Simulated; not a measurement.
Base system: TaS$_{2}$ in the CdI2 type structure (space group P-3m1, No. 164; a = 3.277 Å, c = 5.587 Å; layered, stacked along the Cartesian z axis; relaxed with 0.1 eV smearing). Axes: x lies along a and z along c of the hexagonal cell.

Level of theory: plane-wave PAW DFT at the PBEsol-D3(BJ) level (unnamed code 420 eV), scalar-relativistic without spin-orbit coupling.

Now apply this change: the cell is stretched by 1.29 % along z with no lateral relaxation; the atoms relax in the strained cell.

Q: What does the calculation give for the energy relative to the base and stress after the change?

A: The energy grows by 0.8 meV/atom; the stress (xx, yy, zz, yz, xz, xy; compression positive) amounts to (-0.2, -0.2, -1.1, 0.0, 0.0, 0.0) GPa.

No phonon test of stability was made. All final runs are without spin polarisation. An odd electron count without spin: TaS2.
